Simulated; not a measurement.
Magnetic orders in LiFeAs

The reference is LiFeAs (space group P4/nmm, No. 129; weakly magnetic (sensitive to the mesh)).

Space group P4/nmm, origin choice 1 (No. 129); a = b = 3.728 Å, c = 6.055 Å, α = β = γ = 90.00°

| atom | site | symmetry | x | y | z |
|---|---|---|---|---|---|
| Li | 2c | 4mm | 0.0000 | 0.5000 | 0.1655 |
| Fe | 2b | -4m2 | 0.5000 | 0.5000 | 0.5000 |
| As | 2c | 4mm | 0.5000 | 0.0000 | 0.2754 |

Each order is relaxed in cell and atoms; arrows give the starting signs on the magnetic atoms.

The values are results of PBEsol (PAW; 420 eV plane waves; no spin-orbit coupling), not measurements.

Notes on the quantities. energy relative to the base: σ→0; to 0.01 eV only: unlike meshes or grids; space group: of the atoms, moments ignored.

```csv
case,volume per atom,magnetic state,energy relative to the base,space group
base,14.03 Å³,weakly magnetic (sensitive to the mesh),0.00 eV/atom,P4/nmm (No. 129)
"↑↓↑↓ start, q = (1/2, 1/2, 0), 12 atoms",___,antiferromagnetic (moments cancel),-0.01 eV/atom,Cmme (No. 67)
"↑↓↑↓ start, q = (0, 1/2, 1/2), 12 atoms",14.03 Å³,weakly magnetic (sensitive to the mesh),0.00 eV/atom,P4/nmm (No. 129)
non-magnetic,14.03 Å³,–,0.00 eV/atom,P4/nmm (No. 129)
"↑↓↑↓ start, q = (1/2, 1/2, 1/2), 12 atoms",14.09 Å³,antiferromagnetic (moments cancel),-0.01 eV/atom,Cmme (No. 67)
```

Problem. Some entries are withheld; estimate them.

Solution. 
- ↑↓↑↓ start, q = (1/2, 1/2, 0), 12 atoms, volume per atom: 14.08 Å³

The magnetic state is the one reached from the starting moments; the real material's order can differ, and small cells can't hold many antiferromagnetic ones. Whether these cells are dynamically stable was not tested. Starting moments died away, wholly or in part, for the base and ↑↓↑↓ start, q = (0, 1/2, 1/2), 12 atoms; another magnetic solution may exist. Spin-polarised in the final run: ↑↓↑↓ start, q = (1/2, 1/2, 0), 12 atoms, base, ↑↓↑↓ start, q = (0, 1/2, 1/2), 12 atoms and ↑↓↑↓ start, q = (1/2, 1/2, 1/2), 12 atoms; the other runs are not.
